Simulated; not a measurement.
Consider the following.

```yaml
crystal:
  lattice:
    - [3.65673, 0.00000, 0.00000]
    - [-1.82836, 3.16682, 0.00000]
    - [0.00000, 0.00000, 9.13594]
  atoms:
    - { symbol: P, position: [0.33333, 0.66667, 0.93884] }
    - { symbol: P, position: [0.66667, 0.33333, 0.57982] }
    - { symbol: P, position: [0.00000, 0.00000, 0.22261] }
    - { symbol: B, position: [0.00000, 0.00000, 0.00660] }
    - { symbol: Al, position: [0.33333, 0.66667, 0.67949] }
    - { symbol: Al, position: [0.66667, 0.33333, 0.32263] }
```

No spin polarisation.

Method: r2SCAN, PAW, cutoff 500 eV, no spin-orbit coupling. k-mesh 10×10×4 (Γ-centred); smearing 0.05 eV (Fermi–Dirac).

**Question.** Estimate the gap character (in this cell's own zone, which can be folded).

**Answer.** Indirect, Γ → M.

**Question.** What is the computed valence-band top at Γ (three highest levels, from the VBM)?

**Answer.** 0.00, 0.00, -0.54 eV.

Each cell is one ordered arrangement of few atoms, which overstates ordering effects compared with a random alloy. Whether these cells are dynamically stable was not tested. The cell was made from AlP by this change: x(B) = 0.333, 6 atoms, P3m1.
